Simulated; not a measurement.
# Hypothetical P4_2/nmc SnO2: pressure series

Take SnO$_{2}$ (space group P4_2/nmc, No. 137; a hypothetical phase, not in the database extracts checked; a tetragonally distorted fluorite network, as in tetragonal zirconia) as the base.

```cif
data_O4Sn2
_chemical_formula_sum 'Sn2 O4'
_space_group_name_H-M_alt 'P42/nmc :1'
_space_group_IT_number 137
_space_group_name_Hall 'P 4n 2n -1n'
_cell_length_a 3.59271
_cell_length_b 3.59271
_cell_length_c 5.53234
_cell_angle_alpha 90.000
_cell_angle_beta 90.000
_cell_angle_gamma 90.000
loop_
_space_group_symop_operation_xyz
  'x, y, z'
  '-y+1/2, x+1/2, z+1/2'
  '-x, -y, z'
  'y+1/2, -x+1/2, z+1/2'
  'x+1/2, -y+1/2, -z+1/2'
  '-y, -x, -z'
  '-x+1/2, y+1/2, -z+1/2'
  'y, x, -z'
  '-x+1/2, -y+1/2, -z+1/2'
  'y, -x, -z'
  'x+1/2, y+1/2, -z+1/2'
  '-y, x, -z'
  '-x, y, z'
  'y+1/2, x+1/2, z+1/2'
  'x, -y, z'
  '-y+1/2, -x+1/2, z+1/2'
loop_
_atom_site_label
_atom_site_type_symbol
_atom_site_symmetry_multiplicity
_atom_site_Wyckoff_symbol
_atom_site_fract_x
_atom_site_fract_y
_atom_site_fract_z
_atom_site_occupancy
Sn1 Sn 2 a 0.00000 0.00000 0.00000 1
O1 O 4 d 0.00000 0.50000 0.17682 1
```

Cell and atoms are relaxed at each pressure.

The values are results of PBE, no SOC, not measurements.

```json
[
 {"P (GPa)": "-1.99", "V (Å³/atom)": "12.101"},
 {"P (GPa)": "-1.00", "V (Å³/atom)": "11.998"},
 {"P (GPa)": "0.30", "V (Å³/atom)": "11.876"},
 {"P (GPa)": "0.70", "V (Å³/atom)": "11.837"},
 {"P (GPa)": "1.50", "V (Å³/atom)": "11.767"},
 {"P (GPa)": "2.99", "V (Å³/atom)": "11.643"},
 {"P (GPa)": "4.99", "V (Å³/atom)": "11.490"},
 {"P (GPa)": "7.49", "V (Å³/atom)": "11.316"},
 {"P (GPa)": "9.99", "V (Å³/atom)": "11.158"}
]
```

Problem. Fit a third-order Birch–Murnaghan equation of state.

Solution. Least squares on P(V) = (3B₀/2)[(V₀/V)^(7/3) − (V₀/V)^(5/3)]·[1 + (3/4)(B₀′ − 4)((V₀/V)^(2/3) − 1)] gives V₀ = 11.90 Å³/atom, B₀ = 127 GPa and B₀′ = 6.2.

Between the base and pressure 10 GPa the gap moves from 0.79 eV to 1.09 eV, a mean slope of 30 meV/GPa.

Load acts through the strain it causes; cell and atoms are relaxed under it. Whether these cells are dynamically stable was not tested. Competing high-pressure phases were not computed. No dispersion term is included.
